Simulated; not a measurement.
Take CdTe in the zinc blende structure (space group F-43m, No. 216) as the base.

```
CELL_PARAMETERS angstrom
      0.00000     3.30902     3.30902
      3.30902     0.00000     3.30902
      3.30902     3.30902     0.00000
ATOMIC_POSITIONS crystal
  Te 0.75000 0.75000 0.75000
  Cd 0.00000 0.00000 0.00000
```

Cartesian axes are those of the cell as printed.

The values are results of PBE (PAW, no SOC), not measurements.

Free-standing slabs (2 atom(s) a layer) normal to [110] with 15 Å of vacuum; in-plane cell held at bulk.

One change was made to it. Results:

| quantity | base | after |
|---|---|---|
| band gap | 0.59 eV | 1.25 eV |
| shortest interatomic distance | 2.866 Å | 2.801 Å |
| gap character | – | direct at Γ |

Q: Which of these changes matches the shifts?
A) 7 layers
B) 1 layer
C) 5 layers
D) 3 layers

A: C, 5 layers. For comparison, the band gap in the other runs: 1 layer gives 1.44 eV; 3 layers gives 1.47 eV; 7 layers gives 1.08 eV.

With Te present, leaving out spin-orbit coupling can change the band edges. Whether these cells are dynamically stable was not tested. k-point labels follow each cell's own Brillouin zone.
